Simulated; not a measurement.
Start from MoTe2 (space group P6_3/mmc, No. 194; a = 3.497 Å, c = 13.696 Å; layered, stacked along the Cartesian z axis). Axes: x lies along a and z along c of the hexagonal cell.

Level of theory: PBE-D3(BJ), no spin-orbit coupling.

Perturbation: the cell is stretched by 1.20 % along x with no lateral relaxation, atoms relaxed at fixed cell.

Question: Predict the stress tensor and what it implies for the stiffness.

Answer: Stress of the strained cell less that of the base (GPa, compression positive):
```
  -1.52    0.00    0.00
   0.00   -0.37    0.00
   0.00    0.00   -0.18
```

Then −Δσ_ii/ε with ε = 0.0120 gives relaxed-ion elastic constants: C11 ≈ 127 GPa and C12 ≈ 31 GPa.

Whether these cells are dynamically stable was not tested. The D3 term's C6 switches between coordination references near this geometry, which can add small steps to energies.
